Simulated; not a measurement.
**How far PBE and r2SCAN part for KBr, biaxial strain +1.40 %, plane normal [001], relaxed out of plane**

Consider KBr in the rock salt structure (space group Fm-3m, No. 225; a = 6.7052 Å). Axes: x, y, z lie along the cube axes.

(Cell as relaxed with PBE.)

Levels (PAW): PBE (420 eV, scalar-relativistic without spin-orbit coupling); r2SCAN (500 eV, no spin-orbit coupling).

Each level relaxes its own structure.

| base | PBE | r2SCAN |
|---|---|---|
| volume per atom | 37.68 Å³ | 36.07 Å³ |
| lattice parameter a | 6.705 Å | 6.608 Å |
| band gap | 4.31 eV | 5.07 eV |

It is then changed as follows: tensile biaxial strain of 1.40 % in the plane normal to [001], as in epitaxy on a mismatched substrate; the out-of-plane cell vector and the atoms relax.

| quantity | PBE | r2SCAN |
|---|---|---|
| pressure (mean of the normal stresses, compression positive) | -0.28 GPa | (withheld) |
| electron mass | 0.39 mₑ (at Γ) | (withheld) |
| out-of-plane strain | -0.45 % | (withheld) |

Question: Predict the r2SCAN column.

Answer: 
- pressure (mean of the normal stresses, compression positive), r2SCAN: -0.35 GPa
- electron mass, r2SCAN: 0.39 mₑ (at Γ)
- out-of-plane strain, r2SCAN: -0.32 %

PBE's pressure lies 0.07 GPa above r2SCAN's; PBE's out-of-plane strain lies 0.139 % below r2SCAN's; the two agree on the electron mass. Neither level is exact; r2SCAN is the comparison here, not a measurement.

Effective masses come from finite differences of ±0.01 Å⁻¹. Whether these cells are dynamically stable was not tested.
